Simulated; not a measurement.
## The (111) (indexed on the two-atom tetragonal cell) surface of TiAl in its 1x1 cell (cut with top plane Al, bottom plane Ti), outermost plane spacing 0.90 Å in the ideal cut

The numbers are results of PBE (plane waves to 420 eV, PAW), not measurements.

Slab: 12 atoms, Al6Ti6, 9.9 Å thick at the start (thin: gaps and levels are the slab's own); k 10x8x1, smearing 0.1 eV, dipole-corrected; all atoms relaxed; held to the part of the start's symmetry that mesh and held atoms allow; no spin, no spin-orbit, no U.

```yaml
surface energy (mean of two unlike faces): 2.07 J/m²
surface energy before relaxation (mean of two unlike faces): 2.12 J/m²
work_function_of_the_top_face: 4.39 eV
energy_released_by_relaxation: 0.12 eV
cost: about 9 core-minutes (a rough figure)
```
